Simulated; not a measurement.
## Short convergence ladders for Ti₂O (P-3m1, 3 atoms in the cell)

```xyz
3
Lattice="2.9452 0.0000 0.0000 -1.4726 2.5506 0.0000 0.0000 0.0000 4.8079" Properties=species:S:1:pos:R:3 pbc="T T T"
Ti     0.0000     1.7004     3.5100
Ti     1.4726     0.8502     1.2979
O      0.0000     0.0000     0.0000
```

Base method: LDA (PW92), default PAW files made with PBE (plane waves).

Base settings: basis.ecutwfc = 420 eV; kpoints.mp_grid.grid = 13 13 7; hamiltonian.xc = lda; hamiltonian.pseudopotentials = {kind: paw} (the program's default PAW files); scf.occupations.method = fermi_dirac; scf.occupations.width = 0.1 eV.

Core times come from one kind of shared machine, to one figure; runs under 30 s give none.

**Zone-centre phonons against the cutoff**

In this ladder: phonons.method = dfpt.

The mesh stays at the base's, so the ladder's end is converged at best in this setting alone.

Frequencies are those of the unrelaxed cell, without the LO-TO term of polar crystals.

Only quantities that move along the ladder and can be compared are tabulated.

| basis.ecutwfc | highest zone-centre frequency (cm⁻¹) | lowest optical frequency (cm⁻¹) | core time / last (rough) |
|---|---|---|---|
| 210 eV | 487.6 | 147.5 | 0.3 |
| 250 eV | 333.9 | 97.5 | 0.3 |
| 295 eV | 467.4 | 146.9 | 0.4 |
| 355 eV | 470.1 | 147.7 | 0.4 |
| 420 eV | 468.5 | 147.3 | 0.5 |
| 630 eV | 468.7 | 147.4 | 1 |

Coarsest basis.ecutwfc that holds the lowest optical frequency within 2 cm⁻¹ of the last step, with all finer ones: 295 eV, at about 0.4 of the last step's time; the step before is off by 50 cm⁻¹.

Coarsest basis.ecutwfc that holds the highest zone-centre frequency within 10 cm⁻¹ of the last step, with all finer ones: 295 eV, at about 0.4 of the last step's time; the step before is off by 130 cm⁻¹.

**Zone-centre phonons against the mesh**

In this ladder: phonons.method = dfpt.

Frequencies are those of the unrelaxed cell, without the LO-TO term of polar crystals.

Only quantities that move along the ladder and can be compared are tabulated.

```csv
kpoints.mp_grid.grid,highest zone-centre frequency (cm⁻¹),lowest optical frequency (cm⁻¹),core time / last (rough)
4 4 2,443.9,164.7,–
5 5 3,455.9,149.0,–
8 8 4,464.0,146.9,–
12 12 7,468.6,148.0,0.06
19 19 10,469.2,148.5,0.4
23 23 13,469.2,148.7,1
```

Coarsest kpoints.mp_grid.grid that holds the lowest optical frequency within 2 cm⁻¹ of the last step, with all finer ones: 5 5 3; the step before is off by 16 cm⁻¹.

Coarsest kpoints.mp_grid.grid that holds the highest zone-centre frequency within 1 cm⁻¹ of the last step, with all finer ones: 12 12 7, at about 0.06 of the last step's time; the step before is off by 5.2 cm⁻¹.

**The force threshold of a relaxation**

On Ti₂O (P3m1, 3 atoms in the cell): one atom moved by 0.15 angstrom.

In this ladder: relax = atoms.

The mesh stays at the base's, so the ladder's end is converged at best in this setting alone.

Only quantities that move along the ladder and can be compared are tabulated.

```csv
relax.f_tol,largest force left (eV/Å),relaxation steps
0.2 eV/Å,0.0255,3
0.05 eV/Å,0.0255,4
0.02 eV/Å,0.0093,5
0.005 eV/Å,0.0002,7
0.001 eV/Å,0.0002,7
```

Coarsest relax.f_tol that holds the largest force left within 0.01 eV/Å of the last step, with all finer ones: 0.02 eV/Å; the step before is off by 0.025 eV/Å.

On the base run: the starting cell comes from a database of computed structures (which also holds hypothetical and non-ambient phases and stackings), without a prior relaxation at this level. Its lattice was rescaled by up to half a per cent. Spin polarisation is off, so a magnetic state, if there is one, cannot be reached. In the base run, with a pressure of about -9 GPa the cell is away from its equilibrium volume at this level.

Keys are those of the program.
